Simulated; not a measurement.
Take GaN in the zinc blende structure (space group F-43m, No. 216; a = 4.498 Å) as the base.

Levels (PAW): PBEsol (420 eV, no SOC); HSE06 (420 eV, spin-orbit coupling left out).

The geometry is relaxed with PBEsol.

| Property | Result |
|---|---|
| PBEsol lowest conduction level above the VBM at special points | Γ 1.70 eV; X 3.22 eV; L 4.59 eV |

Problem. Predict the lowest conduction level above the VBM at special points from HSE06.

Solution. The lowest conduction level above the VBM at special points changes from Γ 1.70 eV; X 3.22 eV; L 4.59 eV to Γ 3.00 eV; X 4.45 eV; L 6.12 eV.

Single points use the geometry relaxed with PBEsol. The levels and masses belong to the bands next to the band gap. No phonon test of stability was made. This is not the structure that GaN has at room temperature and ambient pressure.
